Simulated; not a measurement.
An input (PBEsol (PAW, without spin-orbit coupling)):

Input:
```yaml
crystal:
  lattice:
    - [0, 2.8604818951, 2.8604818951]
    - [2.8604818951, 0, 2.8604818951]
    - [2.8604818951, 2.8604818951, 0]
  atoms:
    - { symbol: V, position: [0, 0, 0] }
    - { symbol: S, position: [0.25, 0.25, 0.25] }
    - { symbol: S, position: [0.75, 0.75, 0.75] }
basis: { ecutwfc: 420, ecutrho_ratio: 4, xc_grid: 2, fft_grid_basis: typed }
kpoints: { mp_grid: { grid: [14, 14, 14] } }
hamiltonian:
  xc: pbesol
  dispersion: none
  pseudopotentials: { kind: paw }
scf: { occupations: { method: fermi_dirac, width: 0.05 }, convergence: { dr2_threshold: 0.0000000003 } }
output: { forces: true, stress: true }
checkpoint: { write: state.ck, write_every: 1000 }
```

**Question.** Which set-up lines will the program print for symmetry, k-points, plane waves at Γ and bands?

**Answer.** Space group Fm-3m (ITA 225) with 48 operations, k-points 104 of 2744, 941 plane waves at Γ, 17 bands.

The cell is a hypothetical fluorite-type VS₂, run here without spin. A ferromagnetic run of the same structure type ends lower in energy, so this input doesn't give the ground state. Distortions that break the symmetry were not tried.
